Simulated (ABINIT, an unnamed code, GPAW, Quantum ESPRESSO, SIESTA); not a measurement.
## BaC₂ (C2/c, 6 atoms in the cell) computed with different codes at matched settings

Self-consistent single point.

```
CELL_PARAMETERS angstrom
      3.77493    -2.35399     0.00000
      3.77493     2.35399     0.00000
     -2.83915     0.00000     7.71389
ATOMIC_POSITIONS crystal
  Ba 0.81021 0.18979 0.25000
  Ba 0.18979 0.81021 0.75000
  C  0.58597 0.89327 0.44553
  C  0.41403 0.10673 0.55447
  C  0.10673 0.41403 0.05447
  C  0.89327 0.58597 0.94553
```

Shared settings, as the unnamed code writes them: kpoints.mp_grid.grid = 2 2 1; scf.occupations.method = fermi_dirac; scf.occupations.width = 0.05 eV. Potentials and cutoffs stand in the table.

| code | model | pressure (GPa) | largest force (eV/Å) | gap on the mesh (eV) | cutoff |
|---|---|---|---|---|---|
| ABINIT | PBEsol, PAW (JTH v2.0 PBE PAW, files made for PBE) | 1.34 | 1.286 | 1.975 | 571 eV |
| SIESTA | GGA PBEsol, numerical atomic orbitals DZP, PseudoDojo PBEsol standard norm-conserving potentials (rewritten from UPF to PSML) | 3.90 | 3.457 | 3.749 | grid 350 Ry |
| GPAW | PBEsol, GPAW PAW datasets PBEsol (made by gpaw-setup) | – | 1.223 | 1.971 | 900 eV |
| Quantum ESPRESSO | PBEsol, GBRV 1.5 ultrasoft (PBESOL) pseudopotentials | 1.06 | 1.468 | 1.977 | 40 Ry |
| unnamed code | PBEsol, PAW files made with PBE | 0.50 | 1.177 | 1.992 | default |

Size of the force on each atom (eV/Å): Sizes of forces hide their directions.

```
code                Ba1    Ba2     C3     C4     C5     C6
----------------  -----  -----  -----  -----  -----  -----
ABINIT            0.052  0.052  1.286  1.286  1.286  1.286
SIESTA            0.208  0.208  3.457  3.457  3.457  3.457
GPAW              0.054  0.054  1.223  1.223  1.223  1.223
Quantum ESPRESSO  0.045  0.045  1.468  1.468  1.468  1.468
unnamed           0.044  0.044  1.177  1.177  1.177  1.177
```

A dash marks a value that a program does not give, or that is left out as unsure.

Gaps are read on the mesh. They depend on which k-points the mesh holds and are not converged in the mesh.

The spread over the programs that give each value: pressure within 3.40 GPa; largest force within 2.280 eV/Å; gap on the mesh within 1.778 eV.

SIESTA uses small atom-centred bases, whose incompleteness enters pressures, forces and empty levels differently from a plane-wave cutoff. The unnamed code's pressure is given at a fixed set of plane waves, as the other plane-wave codes print theirs; with its correction for the finite basis it is 0.61 GPa. The pressure of GPAW is left out: its cutoff lies under the one at which its stress was checked. In the pressure, SIESTA (by 2.84) lies more than 1 GPa from the median of the plane-wave programs. In the gap, SIESTA (by 1.773) lies more than 0.12 eV from the median of the plane-wave programs. In the force vectors, SIESTA (by 2.206) and Quantum ESPRESSO (by 0.214) lie more than 0.08 eV/Å from the median of the plane-wave programs.

On the base mesh (5 5 3) the same programs gave: the unnamed code pressure 0.36 GPa, gap on the mesh 2.215 eV; Quantum ESPRESSO pressure 0.90 GPa, gap on the mesh 2.201 eV; ABINIT pressure 1.14 GPa, gap on the mesh 2.197 eV; GPAW gap on the mesh 2.193 eV; SIESTA pressure 4.04 GPa, gap on the mesh 3.712 eV.

The values differ from the base mesh's, so the mesh still matters here: the table compares the programs at equal settings.

The starting cell comes from a database of computed structures (which also holds hypothetical and non-ambient phases and stackings), without a prior relaxation at this level. Its lattice was rescaled by a random factor within 2.5 % of one.

Left out of this page: CP2K (on another mesh).

Keys are those of the unnamed code.
